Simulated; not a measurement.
Lowest of 18 computed structures of the (100) face of germanium against the chemical potentials of H and Cl, with its surface energy in J/m². Each slab's bottom is built like the top and closed by H; its share is half the symmetric H-closed slab's excess energy. Atoms count from the bulk crystal, ½ H2 and ½ Cl2 at 0 K; no zero-point or thermal terms; pairings within the small cells named, not the largest reconstructions. Small differences also carry the error of unlike k-meshes. Structures: A: 2 pairs of surface atoms bonded, no caps; B: 2 pairs of surface atoms bonded, Cl on both atoms of one pair (paired Ge at depth 0.0 Å) alone; C: 2 pairs of surface atoms bonded, Cl on every dangling bond; D: 2 pairs of surface atoms bonded, H on every dangling bond; E: 2 pairs of surface atoms bonded, Cl on a paired Ge at depth 0.0 Å, H on the other 3 dangling bonds.

The numbers are results of PBE (plane waves to 420 eV, PAW), not measurements.

```tsv
Δμ(H) (eV)	Δμ(Cl) = -2.6 eV	Δμ(Cl) = -2.2 eV	Δμ(Cl) = -1.9 eV	Δμ(Cl) = -1.6 eV	Δμ(Cl) = -1.3 eV
-1.6	A 0.86	A 0.86	B 0.82	C 0.56	(withheld)
-1.3	A 0.86	A 0.86	B 0.82	(withheld)	C 0.27
-1.0	(withheld)	A 0.86	B 0.82	C 0.56	C 0.27
-0.7	A 0.86	A 0.86	B 0.82	(withheld)	C 0.27
-0.4	D 0.76	D 0.76	E 0.76	C 0.56	C 0.27
```

**Question.** Fill in the missing entries.

**Answer.** 
- -1.6, Δμ(Cl) = -1.3 eV: C 0.27
- -1.3, Δμ(Cl) = -1.6 eV: C 0.56
- -1.0, Δμ(Cl) = -2.6 eV: A 0.86
- -0.7, Δμ(Cl) = -1.6 eV: C 0.56
